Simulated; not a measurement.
Base system: NiSi (space group P2_13, No. 198; a = 4.468 Å; non-magnetic; a cell from a computed database, its experimental status unchecked).

Method: PBEsol, PAW, 420 eV (no spin-orbit coupling).

Before the change:

| Item | Result |
|---|---|
| Lattice parameter a | 4.468 Å |

One thing is altered: every Si is replaced by P; the structure is relaxed again.

Task: What happens to the lattice parameter a?

Result: The lattice parameter a rises by 0.128 Å (4.468 Å → 4.596 Å). This is not a plain size effect: within the same space group, the atoms move from the sevenfold Ni–Si coordination of the base (B20 type) to a sixfold, distorted rock-salt-like one, with Ni–P distances of 2.32 and 2.33 Å.

Whether these cells are dynamically stable was not tested. As relaxed here, NiP is a hypothetical phase, not in the database extracts checked. Seeded moments were not kept for Si → P and the base. All final runs are without spin polarisation.
